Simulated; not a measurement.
SnSe2 under a change: uniaxial strain ε_zz = −1.50 %

Start from SnSe2 in the CdI2 type structure (space group P-3m1, No. 164; a = 3.794 Å, c = 5.744 Å; layered, stacked along the Cartesian z axis). Axes: x lies along a and z along c of the hexagonal cell.

Modification: the cell is compressed by 1.50 % along z with no lateral relaxation, atoms relaxed at fixed cell.

Level of theory: PBEsol-D3(BJ) (PAW, no spin-orbit coupling). Settings: 10×10×6 k-points, 0.05 eV Fermi–Dirac smearing.

The volume per atom drops by 0.36 Å³, from 23.86 Å³ to 23.50 Å³ and the shortest interatomic distance stays essentially unchanged (270.4 pm against 270.2 pm). The energy goes up by 0.8 meV/atom and the pressure (mean of the normal stresses, compression positive) goes from zero to 0.6 GPa. The band gap remains zero and the largest internal atomic displacement amounts to 0.021 Å. The stress (xx, yy, zz, yz, xz, xy; compression positive) amounts to (0.5, 0.5, 0.7, 0.0, 0.0, 0.0) GPa (rough).

Final structure:

```yaml
crystal:
  lattice:
    - [3.79364, 0.00000, 0.00000]
    - [-1.89682, 3.28539, 0.00000]
    - [0.00000, 0.00000, 5.65766]
  atoms:
    - { symbol: Sn, position: [0.00000, 0.00000, 0.00000] }
    - { symbol: Se, position: [0.33333, 0.66667, 0.27974] }
    - { symbol: Se, position: [0.66667, 0.33333, 0.72026] }
```

A case with no gap was solved on a k-mesh chosen for an insulator, which is coarse for it. Without a gap, meshes like the base's 10×10×6 leave anisotropic stresses uncertain by several tenths of a GPa, and small strain energies with them. No phonon test of stability was made. The final runs are not spin-polarised. Gaps under 0.05 eV, about the width of the smearing, are given as zero. A zero or small gap of SnSe2 can be the functional's error rather than a property of the material.
